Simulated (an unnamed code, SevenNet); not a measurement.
Lattice parameter c of GePd₂ (P-62m, No. 189; structure not from a measured cell) at several levels of theory

No measured value is used here.

Put these levels in order of the lattice parameter c that they give for GePd₂ (P-62m, No. 189; structure not from a measured cell), smallest first: LDA (unnamed code), SevenNet-l3i5 (SevenNet), r²SCAN-D4 (unnamed code).

LDA (3.381 Å), r²SCAN-D4 (3.469 Å), SevenNet-l3i5 (3.546 Å)

SevenNet-l3i5, LDA, r²SCAN-D4: the relaxation could not lower the start's symmetry, so the cell can be a saddle point above a distorted one. The unnamed code's density-functional and Hartree–Fock values are scalar-relativistic unless marked +SOC, with PAW data made under PBE.

Machine-learned potentials (SevenNet-l3i5) are trained on DFT data, which may include these solids.
